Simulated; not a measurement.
# CdS: point defects

Start from a 24-atom supercell of CdS in the wurtzite structure (space group P6_3mc, No. 186; a = 4.123 Å, c = 6.711 Å) at its relaxed geometry.

One neutral defect a cell, atoms relaxed at fixed cell.

Calculations: PBEsol, PAW, 420 eV (no spin-orbit coupling).

| case | largest displacement of a host atom from its site in the perfect cell | gap of the supercell | total moment of the cell | pressure |
|---|---|---|---|---|
| perfect supercell | – | 1.09 eV | – | 0.0 GPa |
| S interstitial (started 2.29 Å from the nearest host atom) | [?] | [?] | 0.0 μB | [?] |
| H interstitial (started 2.29 Å from the nearest host atom) | 0.16 Å | 0.24 eV | 1.0 μB | 0.2 GPa |
| S on a Cd site (antisite), symmetric start | 1.14 Å | 0.97 eV | 0.0 μB | -0.3 GPa |

Problem. Complete the table.

Solution. 
- S interstitial (started 2.29 Å from the nearest host atom), largest displacement of a host atom from its site in the perfect cell: 1.12 Å
- S interstitial (started 2.29 Å from the nearest host atom), gap of the supercell: 0.65 eV
- S interstitial (started 2.29 Å from the nearest host atom), pressure: 2.4 GPa

Each interstitial was relaxed from one starting site only, so another site may be lower in energy. The cell is small, so the values are those of an ordered compound at a high defect concentration; dilute-limit values will differ. The antisite started on the ideal Cd site, but its S atom moved off-centre and bonded to two S neighbours at 2.11 Å; the interstitials started slightly shaken. Starting moments died away, wholly or in part, for S interstitial (started 2.29 Å from the nearest host atom) and S on a Cd site (antisite); another magnetic solution may exist. The gap with the H interstitial joins edges of opposite spin (a spin-flip gap).
